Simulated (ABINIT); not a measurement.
**Input and output of a self-consistent single point for ScBiO3 (Pm-3m, 5 atoms in the cell) (ABINIT)**

Computed with LDA (PW92), norm-conserving pseudopotentials (PseudoDojo nc-sr-04 LDA standard) (plane waves; ABINIT 10.0.3).

The input file:

```
# ScBiO3, PseudoDojo nc-sr-04 LDA standard
pp_dirpath "./"
pseudos "Sc.upf, Bi.upf, O.upf"
acell 4.0757900000 4.0757900000 4.0757900000 Angstrom
rprim
         1.0000000000    0.0000000000    0.0000000000
         0.0000000000    1.0000000000    0.0000000000
         0.0000000000    0.0000000000    1.0000000000
natom 5
ntypat 3
znucl 21 83 8
typat 1 2 3 3 3
xcart
         0.0000000000    0.0000000000    0.0000000000
         2.0378950000    2.0378950000    2.0378950000
         2.0378950000    0.0000000000    0.0000000000
         0.0000000000    2.0378950000    0.0000000000
         0.0000000000    0.0000000000    2.0378950000
      Angstrom
ecut 84 Ry
occopt 7
tsmear 0.02 eV
nband 29
kptopt 1
ngkpt 6 6 6
nshiftk 1
shiftk 0 0 0
nstep 100
tolvrs 1.0e-10
prtwf 0
prtden 0
prtvol 1
enunit 1
```

The program printed (abridged):

```
 Symmetries : space group Pm -3 m (#221); Bravais cP (primitive cubic)

 -outvars: echo values of preprocessed input variables --------
            acell      7.7021268752E+00  7.7021268752E+00  7.7021268752E+00 Bohr
             ecut      4.20000000E+01 Hartree
           enunit           1
              ixc       -1012
         kptrlatt        6    0    0      0    6    0      0    0    6
          kptrlen      4.62127613E+01
            natom           5
            nband          29
            ngfft          48      48      48
             nkpt          20
            nstep         100
             nsym          48
           ntypat           3
           occopt           7
          spgroup         221
           tolvrs      1.00000000E-10
           tsmear      7.34986508E-04 Hartree
            typat      1  2  3  3  3
             xred      0.0000000000E+00  0.0000000000E+00  0.0000000000E+00
                       5.0000000000E-01  5.0000000000E-01  5.0000000000E-01
                       5.0000000000E-01  0.0000000000E+00  0.0000000000E+00
                       0.0000000000E+00  5.0000000000E-01  0.0000000000E+00
                       0.0000000000E+00  0.0000000000E+00  5.0000000000E-01
            znucl       21.00000   83.00000    8.00000

== DATASET  1 ==================================================================

 Real(R)+Recip(G) space primitive vectors, cartesian coordinates (Bohr,Bohr^-1):
 R(1)=  7.7021269  0.0000000  0.0000000  G(1)=  0.1298343  0.0000000  0.0000000
 R(2)=  0.0000000  7.7021269  0.0000000  G(2)=  0.0000000  0.1298343  0.0000000
 R(3)=  0.0000000  0.0000000  7.7021269  G(3)=  0.0000000  0.0000000  0.1298343
 Unit cell volume ucvol=  4.5691141E+02 bohr^3
 Angles (23,13,12)=  9.00000000E+01  9.00000000E+01  9.00000000E+01 degrees

 getcut: wavevector=  0.0000  0.0000  0.0000  ngfft=  48  48  48
         ecut(hartree)=     42.000   => boxcut(ratio)=   2.13619

12 -1012 2 -1 1622                            pspcod,pspxc,lmax,lloc,mmax
     nproj     2     2     2     0

12 -1012 3 -1 1456                            pspcod,pspxc,lmax,lloc,mmax
     nproj     2     2     2     2

12 -1012 2 -1 926                             pspcod,pspxc,lmax,lloc,mmax
     nproj     2     2     1     0

   3.31697075E+03                                ecore*ucvol(ha*bohr**3)

_setup2: Arith. and geom. avg. npw (full set) are    5939.773    5939.756

--- !BeginCycle
solver: {iscf: 7, nstep: 100, nline: 4, wfoptalg: 0, }
tolerances: {tolvrs: 1.00E-10, }
...

     iter   Etot(hartree)      deltaE(h)  residm     vres2
 ETOT  1  -179.03641200925    -1.790E+02 1.730E-01 3.767E+03
 ETOT  2  -177.87702443382     1.159E+00 1.087E-01 6.363E+03
 ETOT  3  -179.61626536538    -1.739E+00 1.681E-02 4.743E+02
 ETOT  4  -179.70516143773    -8.890E-02 1.027E-02 1.255E+01
 ETOT  5  -179.70622714898    -1.066E-03 4.930E-03 7.778E+00
 ETOT  6  -179.70757806633    -1.351E-03 4.271E-03 2.677E-02
   [... 2 lines left out ...]
 ETOT  9  -179.70758837804    -8.282E-08 8.192E-04 9.955E-05
 ETOT 10  -179.70758839835    -2.030E-08 5.285E-04 1.022E-06
 ETOT 11  -179.70758839859    -2.435E-10 3.644E-04 3.668E-08
 ETOT 12  -179.70758839861    -2.507E-11 2.589E-04 1.519E-09
 ETOT 13  -179.70758839860     1.117E-11 1.899E-04 3.277E-11

 At SCF step   13       vres2   =  3.28E-11 < tolvrs=  1.00E-10 =>converged.

 Cartesian components of stress tensor (hartree/bohr^3)
  sigma(1 1)=  3.58555036E-04  sigma(3 2)=  0.00000000E+00
  sigma(2 2)=  3.58555036E-04  sigma(3 1)=  0.00000000E+00
  sigma(3 3)=  3.58555036E-04  sigma(2 1)=  0.00000000E+00

 ----iterations are completed or convergence reached----

 reduced coordinates (array xred) for    5 atoms
       0.000000000000      0.000000000000      0.000000000000
       0.500000000000      0.500000000000      0.500000000000
       0.500000000000      0.000000000000      0.000000000000
       0.000000000000      0.500000000000      0.000000000000
       0.000000000000      0.000000000000      0.500000000000
 cartesian forces (eV/Angstrom) at end:
    1     -0.00000000000000    -0.00000000000000    -0.00000000000000
    2     -0.00000000000000    -0.00000000000000    -0.00000000000000
    3     -0.00000000000000    -0.00000000000000    -0.00000000000000
    4     -0.00000000000000    -0.00000000000000    -0.00000000000000
    5     -0.00000000000000    -0.00000000000000    -0.00000000000000
 frms,max,avg= 0.0000000E+00 0.0000000E+00   0.000E+00  0.000E+00  0.000E+00 e/A
 length scales=  7.702126875154  7.702126875154  7.702126875154 bohr
              =  4.075790000000  4.075790000000  4.075790000000 angstroms
 Fermi (or HOMO) energy (eV) =   5.20316   Average Vxc (eV)= -11.82100
 Eigenvalues (   eV  ) for nkpt=  20  k points:
 kpt#   1, nband= 29, wtk=  0.00463, kpt=  0.0000  0.0000  0.0000 (reduced coord)
 -40.81558  -19.89194  -19.89194  -19.89194  -17.89637  -17.89637  -17.85646  -17.85646
 -17.85646  -11.76351  -10.54512  -10.54512   -4.48895    1.73592    1.73592    1.73592
   3.94165    3.94165    3.94165    4.75588    4.75588    4.75588    9.51470    9.51470
   9.51470    9.69069    9.69069    9.69069   12.46136
 prteigrs : prtvol=0 or 1, do not print more k-points.

--- !EnergyTerms
comment             : Components of total free energy in Hartree
kinetic             :  8.96956999499128E+01
hartree             :  3.35563139651560E+01
xc                  : -4.15086931656062E+01
Ewald energy        : -1.31856267062373E+02
psp_core            :  7.25954892091914E+00
local_psp           : -1.15904958268311E+02
non_local_psp       : -2.09492327383004E+01
internal            : -1.79707588398603E+02
'-kT*entropy'       : -1.14657470026018E-18
total_energy        : -1.79707588398603E+02
total_energy_eV     : -4.89009217046927E+03
band_energy         : -1.46547986346115E+01
...

-Cartesian components of stress tensor (GPa)         [Pressure= -1.0549E+01 GPa]
- sigma(1 1)=  1.05490516E+01  sigma(3 2)=  0.00000000E+00
- sigma(2 2)=  1.05490516E+01  sigma(3 1)=  0.00000000E+00
- sigma(3 3)=  1.05490516E+01  sigma(2 1)=  0.00000000E+00

 Calculation completed.
```

The run converged in 13 iterations.

The starting cell comes from a database of computed structures (which also holds hypothetical and non-ambient phases and stackings), without a prior relaxation at this level. With a pressure of about -11 GPa the cell is away from its equilibrium volume at this level.

Cost on one core of a shared machine: roughly 3 min.
